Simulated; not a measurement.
A structure of (Zr,Si)O2 alloy cell Zr15O32Si (polar orthorhombic (Pca2_1) start) off equilibrium:

```yaml
crystal:
  lattice:
    - [5.33653, 0.00104, 0.02799]
    - [0.00204, 10.19126, -0.10665]
    - [0.05385, -0.10714, 10.29192]
  atoms:
    - { symbol: Zr, position: [0.52951, 0.36840, 0.13512] }
    - { symbol: Zr, position: [0.52715, 0.37604, 0.63577] }
    - { symbol: Zr, position: [0.53971, 0.86714, 0.12191] }
    - { symbol: Zr, position: [0.51942, 0.86577, 0.61780] }
    - { symbol: Zr, position: [0.96678, 0.37776, 0.38470] }
    - { symbol: Zr, position: [0.96611, 0.35350, 0.88687] }
    - { symbol: Zr, position: [0.96495, 0.86587, 0.37871] }
    - { symbol: Zr, position: [0.97674, 0.85752, 0.86547] }
    - { symbol: Zr, position: [0.46920, 0.13956, 0.37910] }
    - { symbol: Zr, position: [0.46964, 0.12467, 0.87809] }
    - { symbol: Zr, position: [0.45174, 0.64638, 0.37655] }
    - { symbol: Zr, position: [0.48149, 0.63082, 0.87555] }
    - { symbol: Zr, position: [0.02839, 0.12943, 0.13442] }
    - { symbol: Zr, position: [0.03338, 0.13679, 0.62496] }
    - { symbol: Zr, position: [0.03488, 0.63548, 0.12374] }
    - { symbol: Si, position: [0.05615, 0.59885, 0.67150] }
    - { symbol: O, position: [0.87062, 0.46151, 0.06455] }
    - { symbol: O, position: [0.87052, 0.49062, 0.58285] }
    - { symbol: O, position: [0.87506, 0.96252, 0.05078] }
    - { symbol: O, position: [0.85743, 0.97461, 0.55490] }
    - { symbol: O, position: [0.62204, 0.46862, 0.32225] }
    - { symbol: O, position: [0.62915, 0.45443, 0.82067] }
    - { symbol: O, position: [0.63379, 0.97523, 0.29732] }
    - { symbol: O, position: [0.63011, 0.94587, 0.80896] }
    - { symbol: O, position: [0.13049, 0.04113, 0.31199] }
    - { symbol: O, position: [0.14115, 0.02485, 0.79975] }
    - { symbol: O, position: [0.12309, 0.54143, 0.30758] }
    - { symbol: O, position: [0.12936, 0.52489, 0.81275] }
    - { symbol: O, position: [0.36832, 0.03344, 0.05680] }
    - { symbol: O, position: [0.37321, 0.04365, 0.55712] }
    - { symbol: O, position: [0.37425, 0.53499, 0.05801] }
    - { symbol: O, position: [0.32785, 0.54823, 0.58128] }
    - { symbol: O, position: [0.26525, 0.27347, 0.25802] }
    - { symbol: O, position: [0.27169, 0.26407, 0.75824] }
    - { symbol: O, position: [0.26396, 0.77276, 0.24365] }
    - { symbol: O, position: [0.27004, 0.74375, 0.74046] }
    - { symbol: O, position: [0.23153, 0.26341, 0.00809] }
    - { symbol: O, position: [0.22937, 0.27984, 0.50847] }
    - { symbol: O, position: [0.24102, 0.76646, 0.99332] }
    - { symbol: O, position: [0.23328, 0.78588, 0.49370] }
    - { symbol: O, position: [0.72770, 0.22707, 0.00881] }
    - { symbol: O, position: [0.73027, 0.24818, 0.50925] }
    - { symbol: O, position: [0.74451, 0.72728, 0.99242] }
    - { symbol: O, position: [0.70666, 0.74872, 0.48660] }
    - { symbol: O, position: [0.77121, 0.23926, 0.25891] }
    - { symbol: O, position: [0.76612, 0.22224, 0.75834] }
    - { symbol: O, position: [0.76080, 0.73219, 0.24398] }
    - { symbol: O, position: [0.81490, 0.70541, 0.73193] }
```

Computed with PBE (plane waves to 420 eV, PAW). Scalar-relativistic, without spin–orbit coupling. Its k-point mesh 4×2×2, Fermi–Dirac width 0.01 eV.

### Question
What forces act on the atoms (eV/Å, in the order given), and what is the pressure?

### Answer
```tsv
atom	Fx	Fy	Fz
Zr1	0.048	0.026	-0.091
Zr2	-0.058	-0.056	0.136
Zr3	0.035	0.219	0.019
Zr4	0.056	0.094	-0.200
Zr5	0.093	0.039	-0.185
Zr6	-0.043	-0.156	0.196
Zr7	-0.108	0.082	-0.017
Zr8	0.161	0.068	0.000
Zr9	0.043	-0.120	-0.029
Zr10	-0.056	0.049	0.095
Zr11	0.040	0.182	0.004
Zr12	0.142	-0.155	0.175
Zr13	0.012	-0.084	-0.017
Zr14	0.102	-0.068	0.025
Zr15	0.050	-0.114	-0.061
Si16	0.081	0.129	-0.062
O17	0.003	0.162	0.009
O18	-0.126	-0.136	0.026
O19	-0.033	0.078	0.006
O20	0.046	0.090	-0.021
O21	0.021	0.189	0.091
O22	-0.037	0.192	-0.087
O23	0.011	0.046	-0.047
O24	0.023	-0.023	-0.042
O25	0.064	-0.126	-0.004
O26	0.000	-0.089	0.012
O27	0.002	-0.123	0.041
O28	-0.072	-0.172	0.059
O29	-0.018	-0.156	-0.013
O30	-0.057	-0.168	0.006
O31	-0.064	-0.062	0.028
O32	0.112	-0.252	-0.016
O33	0.175	-0.018	0.029
O34	-0.039	0.076	-0.072
O35	0.029	-0.092	0.042
O36	0.084	0.083	0.058
O37	-0.197	-0.065	-0.075
O38	-0.171	-0.015	0.003
O39	-0.052	-0.016	-0.038
O40	-0.052	0.037	-0.062
O41	-0.071	0.060	-0.059
O42	-0.060	0.103	0.020
O43	-0.153	-0.039	-0.102
O44	-0.204	0.059	0.073
O45	0.041	0.051	-0.009
O46	0.175	0.021	-0.011
O47	0.129	0.029	-0.042
O48	-0.106	0.141	0.208
```

Pressure: -4.07 GPa.
